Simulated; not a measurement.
## Ni3Si with two functionals, biaxial strain +0.92 %, plane normal [001], relaxed out of plane

Take Ni3Si in the Cu3Au type structure (space group Pm-3m, No. 221; a = 3.5070 Å; not spin-polarised; relaxed with 0.1 eV smearing) as the base. Axes: x, y, z lie along the cube axes.

(Cell as relaxed with PBE.)

Levels (PAW): PBE (420 eV, no spin-orbit coupling); PBEsol (420 eV, without spin-orbit coupling).

Each level relaxes its own structure.

```tsv
base	PBE	PBEsol
volume per atom	10.78 Å³	10.37 Å³
lattice parameter a	350.7 pm	346.2 pm
band gap	zero	zero
```

Modification: tensile biaxial strain of 0.92 % in the plane normal to [001], as in epitaxy on a mismatched substrate; the out-of-plane cell vector and the atoms relax.

```tsv
quantity	PBE	PBEsol
volume per atom	10.88 Å³	___
pressure (mean of the normal stresses, compression positive)	-1.9 GPa	___
```

Given the PBE results, estimate those of PBEsol.


- volume per atom, PBEsol: 10.46 Å³
- pressure (mean of the normal stresses, compression positive), PBEsol: -2.1 GPa

PBE's volume per atom lies 0.42 Å³ above PBEsol's (4.0 %); PBE's pressure lies 0.2 GPa above PBEsol's. Neither level is exact; PBEsol is the comparison here, not a measurement.

Whether these cells are dynamically stable was not tested. Seeded moments were not kept for the base. The final runs are not spin-polarised. A zero or small gap of Ni3Si can be the functional's error rather than a property of the material.
